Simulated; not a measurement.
**KNbO3, pressure series**

The reference is KNbO3 (space group P4mm, No. 99; a = 3.992 Å, c = 4.229 Å).

Cell and atoms are relaxed at each pressure.

Levels (PAW, earlier PAW set): PBE (420 eV, no SOC); r2SCAN (500 eV, no SOC).

The base cell above is that of PBE; each level relaxes its own structures.

```csv
case,"shift of the gap caused by the change, PBE","shift of the gap caused by the change, r2SCAN"
pressure 0.9 GPa,0.00 eV,+0.01 eV
pressure 2.1 GPa,+0.01 eV,+0.01 eV
pressure 4.5 GPa,+0.02 eV,+0.03 eV
pressure 9 GPa,+0.05 eV,+0.07 eV
pressure 15 GPa,+0.10 eV,+0.12 eV
pressure 22.5 GPa,+0.15 eV,+0.17 eV
pressure 30 GPa,+0.20 eV,+0.23 eV
```

The two levels differ by at most about 0.03 eV. Near ties aside, they put the cases in the same order.

Load acts through the strain it causes; cell and atoms are relaxed under it. Whether these cells are dynamically stable was not tested. No other phases were tried under pressure. This is not the structure that KNbO3 has at room temperature and ambient pressure.
